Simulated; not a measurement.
Point defect W on the Zr site in metastable polar orthorhombic ZrO2

Level of theory: PBE, PAW (plane waves to 420 eV). The supercell holds 96 host sites (2×2×2 repeats of a cell of 12 atoms), with a 2×2×2 shifted k-point sampling for the final energies. Site at the start: the Zr site. Energies of charged states are corrected for periodic images (point charge plus alignment at distant sites). Dielectric constants: PBE linear response of the host. These values are not converged in cell size to better than tenths of an eV.  Spin–orbit coupling is left out, which matters for these heavy elements. Each state is the lowest found from its start.

Formation energies E_f are given with the Fermi level at the valence-band maximum. Chemical conditions: Zr-rich (Δμ(Zr) = 0.00 eV, Δμ(W) = -0.22 eV, bounded by ZrW2 (Fd-3m); only phases computed here count, gases as isolated molecules at 0 K). Reference phases: W: bcc W, Zr: hcp Zr.

Charges with a result: +2, +1, 0, −1. Others weren't obtained, and one of them could lie lower, also by skipping a charge.

```tsv
charge	moment (μB)	point group	largest move off a lattice site (Å)	image correction with alignment (eV)	E_f, Zr-rich (eV)	above the lowest spin state (eV)
+2	not spin-polarised	C1	0.27	0.23	1.15	0.00
+1	1.0	C1	0.21	0.07	3.60	0.00
0	2.0	C1	0.13	0.00	6.22	0.00
0†	not spin-polarised	–	0.14	0.00	6.81	0.59
−1	1.0	C1	0.41	0.04	9.90	0.00
−1	1.0	C1	0.41	0.04	9.90	0.00
```

† A state of higher energy that isn't settled.

Point groups are those of the whole cell at tolerances of 0.03 and 0.1 Å ("near" where only the looser one holds); none is given for unsettled states.

Starting moments that weren't kept: charge −1 began with 3 μB and ended with 1.0.

Transition levels above the valence-band maximum: ε(+2/+1) = 2.44 eV; ε(+1/0) = 2.62 eV; ε(0/−1) = 3.68 eV. On the lower envelope of the bound states, inside the gap: (+2/+1) at 2.44 eV; (+1/0) at 2.62 eV; (0/−1) at 3.68 eV.

Flagged in the runs: a host whose relaxation on this sampling wasn't shown to rest, a strain field that reaches the edge of the cell.

All states together cost around 12 core-hours (rough).
